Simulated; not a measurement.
Band offset of CdS/CdSe (001) on CdS by the potential line-up, from a (001) superlattice of 6 double layers of CdS and 6 of CdSe (both in the zinc blende type), in-plane lattice that of CdS strained by +1 %; the cell holds Cd12S6Se6 (CdS and CdSe held in this type, which need not be the stable form). Offsets are the edge of CdSe less that of CdS.

Values marked by level come from PBE (plane waves to 420 eV, PAW); r2SCAN (plane waves to 500 eV, PAW); HSE06 (plane waves to 420 eV, PAW). Geometries and values that name no level are of the first. Spin–orbit coupling is left out; PBE gaps are too small against experiment. Its k-point mesh 6×6×1, Fermi–Dirac width 0.01 eV. HSE06 ran on meshes of its own (5×5×4, 5×5×3); its edges and gaps are taken over the mesh and over extra points off it, mostly where PBE has its edges.

```csv
quantity (eV),CdS,CdSe
valence edge over the bulk's mean potential (HSE06),0.261,0.038
conduction edge over the same (HSE06),2.245,1.396
```

In the superlattice the mean electrostatic potential energy in CdSe lies +0.688 eV against that in CdS (PBE).

Work out the offsets and the type of alignment.

Valence: 0.038 − (0.261) + (+0.688) = +0.46 eV. Conduction: 1.396 − (2.245) + (+0.688) = -0.16 eV. The junction is type I (straddling).
